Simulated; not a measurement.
Consider a 24-atom cell of (Ti,Hf)O2 started in the anatase structure, site fractions Ti 0.875, Hf 0.125, short-range order -0.14 in the first shell of the mixed sites (0 is random, a negative value favours unlike neighbours), space group C2 at the end. Its start:

```yaml
crystal:
  lattice:
    - [1.92413, -1.92413, -4.87659]
    - [-7.69795, -0.00027, -0.00046]
    - [0.00027, 7.69795, -0.00046]
  atoms:
    - { symbol: Ti, position: [0.98205, 0.49447, 0.99541] }
    - { symbol: Ti, position: [0.00000, 0.00505, 0.99495] }
    - { symbol: Ti, position: [0.00000, 0.49983, 0.50017] }
    - { symbol: Ti, position: [0.01795, 0.00459, 0.50553] }
    - { symbol: Ti, position: [0.49600, 0.37514, 0.12659] }
    - { symbol: Hf, position: [0.50000, 0.87239, 0.12761] }
    - { symbol: Ti, position: [0.50000, 0.37748, 0.62252] }
    - { symbol: Ti, position: [0.50400, 0.87341, 0.62486] }
    - { symbol: O, position: [0.07117, 0.26919, 0.01842] }
    - { symbol: O, position: [0.06818, 0.76463, 0.01753] }
    - { symbol: O, position: [0.09059, 0.27496, 0.52215] }
    - { symbol: O, position: [0.09679, 0.77215, 0.52374] }
    - { symbol: O, position: [0.58353, 0.39490, 0.89534] }
    - { symbol: O, position: [0.59507, 0.89959, 0.89093] }
    - { symbol: O, position: [0.58600, 0.39634, 0.39709] }
    - { symbol: O, position: [0.59956, 0.89999, 0.40890] }
    - { symbol: O, position: [0.41647, 0.10466, 0.60510] }
    - { symbol: O, position: [0.41400, 0.60291, 0.60366] }
    - { symbol: O, position: [0.40493, 0.10907, 0.10041] }
    - { symbol: O, position: [0.40044, 0.59110, 0.10001] }
    - { symbol: O, position: [0.90321, 0.47626, 0.22785] }
    - { symbol: O, position: [0.93182, 0.98247, 0.23537] }
    - { symbol: O, position: [0.90941, 0.47785, 0.72504] }
    - { symbol: O, position: [0.92883, 0.98158, 0.73081] }
```

Levels used, each named beside its values: PBE (plane waves to 420 eV, PAW); PBE with spin-orbit coupling (plane waves to 420 eV, PAW); HSE06 (plane waves to 420 eV, PAW). Geometries and values that name no level are of the first. Values not marked SOC have no spin–orbit coupling; the runs are not spin-polarised; PBE gaps are too small against experiment. Its k-point mesh 5×3×3, Fermi–Dirac width 0.01 eV. HSE06 ran on meshes of its own (3×2×2); its edges and gaps are taken over the mesh and over extra points off it, mostly where PBE has its edges.

Problem. Predict the alloy's volume, bond lengths and gap.

Solution. 
- volume per atom: 12.01 Å³
- O–Ti bonds: 1.972 Å on average, from 1.896 to 2.078 (42)
- Hf–O bonds: 2.065 Å on average, from 2.036 to 2.113 (6)
- PBE gap over the mesh and listed points off it: 2.23 eV
- HSE06 gap (3×2×2 mesh): 3.72 eV
- PBE+SOC gap: 2.24 eV, with both edges at Γ. On the 5×3×3 mesh alone PBE without SOC gives 2.24 eV too, so the coupling hardly changes the gap; the 2.23 eV above comes from points off the mesh
